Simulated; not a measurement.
## Ge–O bond length (Å) in related cells

A. GeO2 (quartz type, P3₁21)
B. GeO2 (rutile, P4₂/mnm)

Computed with an electronic-structure code (plane waves, PAW), its PAW set soft_1. Each column's cells are at rest at that level. The structures are the rest points that the relaxations reached, not proven lowest. Atoms count as bonded under 1.18 times the sum of their covalent radii (1.35 for H and a metal); two metal atoms count in their first shell alone, and not where both have two or more other neighbours (but for close pairs of Ga, In, Hg or Tl). Mean, with the range where bonds differ.

```json
[
 {"system": "A", "PBE": "1.770 (1.768 to 1.772)", "r2SCAN (own geometry)": "1.745 (1.742 to 1.749)"},
 {"system": "B", "PBE": "1.916 (1.900 to 1.949)", "r2SCAN (own geometry)": "1.888 (1.878 to 1.910)"}
]
```

With PBE the value of B exceeds that of A by 0.146 Å. With r2SCAN (own geometry) the value of B exceeds that of A by 0.143 Å.

The program is a quantum-chemistry and plane-wave code.
